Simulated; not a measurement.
# TiO2 with two functionals

The parent structure is TiO2 in the anatase structure (space group I4_1/amd, No. 141; a = 3.799 Å, c = 9.701 Å).

(Cell as relaxed with PBE.)

Levels (PAW): PBE (420 eV, without spin-orbit coupling); PBEsol (420 eV, spin-orbit coupling left out).

Each level relaxes its own structure.

```tsv
quantity	PBE	PBEsol
volume per atom	11.67 Å³	(withheld)
lattice parameter a	3.799 Å	(withheld)
lattice parameter c	9.701 Å	(withheld)
band gap	2.13 eV	(withheld)
gap character	indirect, Γ–X (87 % along) → Γ	(withheld)
```

### Question
Predict the PBEsol column.

### Answer

- volume per atom, PBEsol: 11.31 Å³
- lattice parameter a, PBEsol: 3.770 Å
- lattice parameter c, PBEsol: 9.552 Å
- band gap, PBEsol: 2.11 eV
- gap character, PBEsol: indirect, Γ–X (87 % along) → Γ

PBE's volume per atom lies 0.354 Å³ above PBEsol's (3.1 %); PBE's lattice parameter a lies 0.029 Å above PBEsol's (0.8 %); PBE's lattice parameter c lies 0.149 Å above PBEsol's (1.6 %); PBE's band gap lies 0.02 eV above PBEsol's; the two agree on the gap character. Neither level is exact; PBEsol is the comparison here, not a measurement.

No phonon test of stability was made. All final runs are without spin polarisation.
